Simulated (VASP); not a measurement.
BaF2: energy against strain

BaF2 (fluorite, Fm-3m, 20.723 Å³/atom and stress up to 0.22 GPa in the relaxed cell, cube axes along x, y and z) under a strain ε along a cube axis (axis z), the other axes held. PBE in VASP (plane waves, PAW), 600 eV, 8×8×8 Γ-centred mesh, Gaussian smearing 0.05 eV; ions are relaxed, or left where forces stay under 0.02 eV/Å, within the symmetry of each cell.

Here s stands for strain and y for E less E0.

| strain (%) | E less E0 (meV/atom) |
|---|---|
| -1.00 | 0.62 |
| 0.00 | 0.00 |
| 0.50 | 0.08 |
| 1.00 | 0.45 |
| 1.50 | 1.10 |
| 3.00 | ? |

The 5 complete rows are fitted with a parabola, y against s. Least squares gives y = -0.009 - 0.0838·s + 0.5472·s². Residuals (row less fit): -0.002, 0.009, -0.006, -0.004, 0.004; standard error 0.009 (degrees of freedom: 2). Twice the quadratic coefficient over the volume, 2 × 0.5472 meV × 10⁴ × 0.1602 / 20.723 Å³, is the elastic constant C11 = 84.6 ± 0.9 GPa (± standard error of the fit, which holds the terms cut off).

Problem. Estimate the missing y (s = 3.00); what did the run itself give?

Solution. y = -0.009 - 0.0838 × 3.0 + 0.5472 × 3.0² = 4.664 meV/atom. The calculation gives 4.64 meV/atom, 0.024 meV/atom below the prediction (0.5 % of the range of y in the table). The row lies outside the fitted rows, so this is an extrapolation. From the scatter of the fitted rows alone, a prediction at this place has a standard error of 0.042 meV/atom, so the miss is 0.6 times that.

A polynomial of degree 3 through the 10 other runs of the series gives 4.63 there. Rows are the converged runs of the series near zero and its far end, less any whose ions stayed unrelaxed beside relaxed ones; series whose fitted rows scatter by over a few per cent of the range, as at a crossing or softening among them, aren't shown in this form. Most that stay on the fit to the last digits aren't either.
